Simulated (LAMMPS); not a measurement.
Consider 40 independent impacts of a 100 eV C atom on a fresh (001) slab of Si (diamond structure) at 300 K, 0° from the normal (azimuth 0°), each followed for 4.8 ps in a slab 32 Å deep in molecular dynamics.

Level of theory: classical MD, pair style tersoff/zbl, file SiC.tersoff.zbl (LAMMPS).

```
Quantity                                                           Value
-----------------------------------------------  -----------------------
mean depth of the ions that stopped in the slab              5.5 ± 0.9 Å
spread of depth                                                    5.3 Å
share reflected                                                  3 of 40
share that reached the floor of the slab                         1 of 40
sputter yield                                      0.12 ± 0.05 atoms/ion
vacant sites per ion below 4 Å                                 1.2 ± 0.1
extra atoms per ion below 4 Å                                  1.9 ± 0.1
cost                                             roughly 22 core-minutes
```

Potential: file SiC.tersoff.zbl of the LAMMPS distribution; its header cites Devanathan et al, J Nucl Mater, 253, 47 (1998).

Caution: no electronic stopping, which lengthens ranges. Caution: some ions came near the held bottom, so the tail is cut. Caution: depths under zero lie above the old surface, the extra atoms can include the ion, and sites are counted after a short relaxation. Caution: the (001) face starts bulk-cut, without dimer rows.

Errors shown are sampling errors alone.
